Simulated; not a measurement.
Functionals compared on the clean, unreconstructed (001) (indexed on the two-atom tetragonal cell) surface of TiAl (cut with top plane Al), in the program (plane waves, PAW). The structure was relaxed with PBE; the other rows are single points on it. Cutoff 420 eV (500 eV for r2SCAN).

Model: 20-atom slab in a 2x2 surface cell, 7.9 Å thick at the start (thin: gaps and levels are the slab's own), 5x5x1 mesh, Fermi-Dirac 0.1 eV, dipole correction, 8 atoms held, the rest relaxed; start symmetry kept, larger cells not searched; no spin, no spin-orbit, no U. These notes are the PBE run's.

| functional | work function of the top face (eV) | rough cost of the single point |
|---|---|---|
| PBE | 4.14 | – |
| RPBE | 4.05 | around 25 core-seconds (rough) |
| r2SCAN | 4.15 | roughly 40 core-seconds |

The program is an electronic-structure code.
